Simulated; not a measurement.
For ZnS (R3m, No. 160, 36 atoms in the primitive rhombohedral cell; a and c are those of the hexagonal cell, which is three times as large; start mp-1202959; a measured phase of this formula has another space group), LDA (plane waves, PAW) gives:

```
Property                    Value
-------------------  ------------
lattice constant a        3.743 Å
lattice parameter c     165.291 Å
cohesive energy      3.72 eV/atom
band gap                  2.14 eV
```

What does PBEsol (PAW) give for the same quantities?


- lattice constant a: 3.786 Å (grows by 1.1 %)
- lattice parameter c: 167.130 Å (increases by 1.1 %)
- cohesive energy: 3.30 eV/atom (drops by 0.42 eV/atom)
- band gap: 2.10 eV (drops by 0.04 eV)

Changes are worked out from the printed values.

Unless a cell is named, each level is at its own relaxed cell.

Density-functional gaps are differences of (generalised) Kohn–Sham levels.

Caveats: the relaxation could not lower the start's symmetry, so the cell can be a saddle point above a distorted one (LDA, PBEsol). The program's density-functional and Hartree–Fock values are scalar-relativistic unless marked +SOC, with PAW data made under PBE.

A start named mp-… is a Materials Project structure, which need not be a measured phase.

The program is an electronic-structure code.
